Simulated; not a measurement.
The reference is KNbO3 in the cubic perovskite structure (space group Pm-3m, No. 221; a = 3.9962 Å). Axes: x, y, z lie along the cube axes.

Computed with r2SCAN (PAW; 500 eV plane waves; scalar-relativistic without spin-orbit coupling).

Before the change:

```
Property               Value
-------------------  -------
Band gap             1.95 eV
Smallest direct gap  2.63 eV
```

Now apply this change: the symmetric strain tensor [0.0286 0.0083 -0.0043; 0.0083 0.0115 0.0112; -0.0043 0.0112 -0.0199], atoms relaxed at fixed cell.

Q: Predict the new band gap, smallest direct gap, energy relative to the base and stress.

A: The band gap drops by 0.15 eV (1.95 eV → 1.80 eV); the smallest direct gap decreases by 0.19 eV to 2.44 eV; the energy grows by 22 meV/atom; the stress (xx, yy, zz, yz, xz, xy; compression positive) amounts to (-9.83, -5.06, 5.88, -2.21, 0.84, -1.64) GPa.

Stability against distortions was not tested. Many cubic perovskites are stable only at high temperature; tilts and polar distortions were not tested. This is not the structure that KNbO3 has at room temperature and ambient pressure.
